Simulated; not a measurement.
What x(V) = 0.5, 8 atoms, P4/nmm does to TaN

Consider TaN in the rock salt structure (space group Fm-3m, No. 225; a = 4.396 Å).

The other end (x = 1) is VN in the rock salt structure (space group Fm-3m, No. 225; weakly magnetic (sensitive to the mesh)): 8.63 Å³/atom, gap zero.

It is then changed as follows: a fraction x = 0.5 of the Ta sites is given to V, ordered in a cell of 8 atoms (starting symmetry P4/nmm) and fully relaxed.

Method: r2SCAN (plane waves to 500 eV, PAW, spin-orbit coupling left out). Γ-centred 15×15×6 mesh, Fermi–Dirac width 0.05 eV, for the changed cell.

The density drops by 4.35 g/cm³ to 10.89 g/cm³ and the shortest interatomic distance decreases by 0.114 Å (2.198 Å → 2.084 Å). The band gap is still zero and the magnetic state changes from not spin-polarised to ferromagnetic. The largest site moment goes from zero to 1.11 μB and the mixing energy comes out as -0.07 eV/atom (to 0.01 eV only: unlike meshes or grids). The deviation of the volume from the linear (Vegard-type) interpolation is +2.9 % and the mean first-shell distances comes out as Ta–N 2.175 Å (end compound 2.198 Å), V–N 2.143 Å (end compound 2.051 Å).

Other magnetic orders, which the real material may have, were not ruled out. These are small ordered cells, not random alloys; other orderings at the same x differ. Whether these cells are dynamically stable was not tested. Starting moments died away, wholly or in part, for Ta → V; another magnetic solution may exist. Spin-polarised in the final run: TaVN2 and VN; the other runs are not. This is not the structure that TaN has at room temperature and ambient pressure.

The program is a first-principles code.
